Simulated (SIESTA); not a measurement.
Worked example: relaxation of cell and atoms of HgTe (Cmcm, 4 atoms in the cell) in SIESTA.

Level of theory: GGA PBEsol, numerical atomic orbitals TZP, PseudoDojo PBEsol standard norm-conserving potentials (rewritten from UPF to PSML) run with SIESTA.

The change in words: atoms on their sites; MeshCutoff: 300 Ry → 150 Ry; MD.TypeOfRun: default → Broyden; MD.Steps: default → 40; MD.MaxForceTol: default → 0.02 eV/Ang; MD.VariableCell: default → true; MD.MaxStressTol: default → 0.05 GPa. Reference geometry:
```yaml
crystal:
  lattice:
    - [2.98354, -3.45653, 0.00000]
    - [2.98354, 3.45653, 0.00000]
    - [0.00000, 0.00000, 5.78077]
  atoms:
    - { symbol: Hg, position: [0.34305, 0.65695, 0.75865] }
    - { symbol: Hg, position: [0.65695, 0.34305, 0.25000] }
    - { symbol: Te, position: [0.78481, 0.21519, 0.75000] }
    - { symbol: Te, position: [0.21519, 0.78481, 0.25000] }
```

Reference input (self-consistent single point, DFT, GGA PBEsol, numerical atomic orbitals TZP, PseudoDojo PBEsol standard norm-conserving potentials (rewritten from UPF to PSML)): XC.functional = GGA; XC.authors = PBEsol; potentials = PseudoDojo PBEsol standard; PAO.BasisSize = TZP; PAO.EnergyShift = 0.01 Ry; MeshCutoff = 300 Ry; kgrid.MonkhorstPack = 3 3 2; OccupationFunction = MP; OccupationMPOrder = 0; ElectronicTemperature = 0.1 eV; MaxSCFIterations = 150; SCF.Mixer.Method = Pulay. This run's input differs from it in these lines:

```diff
@@ -18,3 +18,3 @@
 %block AtomicCoordinatesAndAtomicSpecies
-     2.983542000    1.085004453    4.385572345  1
+     2.983542000    1.085004453    4.335574500  1
      2.983542000   -1.085004453    1.445191500  1
@@ -28,3 +28,3 @@
 PAO.EnergyShift              0.01 Ry
-MeshCutoff                   300 Ry
+MeshCutoff                   150 Ry
 %block kgrid.MonkhorstPack
@@ -44,2 +44,7 @@
 Diag.ParallelOverK           true
+MD.TypeOfRun                 Broyden
+MD.Steps                     40
+MD.MaxForceTol               0.02 eV/Ang
+MD.VariableCell              true
+MD.MaxStressTol              0.05 GPa
 WriteForces                  true
```

The program printed (abridged):

```
        iscf     Eharris(eV)        E_KS(eV)     FreeEng(eV)     dDmax    Ef(eV) dHmax(eV)
   scf:    1   -14566.142134   -14676.695208   -14676.726937  1.174009  0.076451 42.155199
   scf:    2   -14783.347954   -14749.727469   -14749.754709  1.028257 -1.961221  6.585195
   scf:    3   -14751.547903   -14750.795724   -14750.825588  0.164484 -2.175216  2.344250
   scf:    4   -14750.868648   -14750.921578   -14750.949257  0.118075 -2.500630  1.144840
   scf:    5   -14750.969732   -14750.968370   -14750.995758  0.088351 -2.488040  0.361125
   scf:    6   -14750.971602   -14750.971570   -14750.999966  0.024527 -2.503024  0.043583
   scf:    7   -14750.971676   -14750.971635   -14751.000073  0.002810 -2.507304  0.021208
   scf:    8   -14750.971590   -14750.971626   -14751.000088  0.001953 -2.507191  0.015277
   scf:    9   -14750.971648   -14750.971639   -14751.000095  0.000510 -2.508202  0.000163
   scf:   10   -14750.971637   -14750.971638   -14751.000095  0.000021 -2.508255  0.000106
SCF Convergence by DM+H criterion
max |DM_out - DM_in|         :     0.0000206785
max |H_out - H_in|      (eV) :     0.0001058321
SCF cycle converged after 10 iterations

Using DM_out to compute the final energy and forces

siesta: E_KS(eV) =           -14750.9716

siesta: E_KS - E_eggbox =    -14750.9716

siesta: Atomic forces (eV/Ang):
     1    0.000000    0.052761    0.000000
   [... lines left out ...]
siesta: Pressure (static):        -70.71304892  kBar
   [... lines left out ...]
        -0.000000    0.000000    0.055488

siesta: Pressure (total):        -70.71304892  kBar

Broyden_optim: max_history for broyden:   5
Broyden_optim: cycle on maxit: T
Broyden_optim: initial inverse jacobian:   1.0000

Broyden_optim: No of elements:     18

No target stress found, assuming hydrostatic MD.TargetPressure.

Target stress (kBar)
         -0.000       0.000       0.000
          0.000      -0.000       0.000
          0.000       0.000      -0.000

   [... lines left out: the moves up to 19 ...]
                        Begin Broyden opt. move =     20
 alloc:  alloc_err: allocate status error        5020
 alloc:  alloc_err: array ia1m requested by neighbour
 alloc: alloc_err: dim, lbound, ubound:
 alloc:   1:         12143163978
 alloc: alloc_err: end of error report
Note: The following floating-point exceptions are signalling: IEEE_INVALID_FLAG IEEE_OVERFLOW_FLAG IEEE_UNDERFLOW_FLAG IEEE_DENORMAL
```

The program stopped with an error. The relaxation had run away: in the last self-consistent step before the stop the energy was about +38649 eV, against -14751 eV at the start, and atoms or their periodic images came within 0.14 Å of each other. The failed allocation follows from this collapsed geometry and isn't an ordinary shortage of memory.  The full log also holds: “siesta: WARNING: Atoms     1   119 too close: rij =    0.141186 Ang”. The full log also holds: “siesta: WARNING: Atoms     2   848 too close: rij =    0.141191 Ang”.

The starting cell comes from a database of computed structures (which also holds hypothetical and non-ambient phases and stackings), without a prior relaxation at this level. Its lattice was rescaled by up to half a per cent. Values carry the incompleteness of an atom-centred basis.

Cost on one core of a shared machine: roughly 6 min.
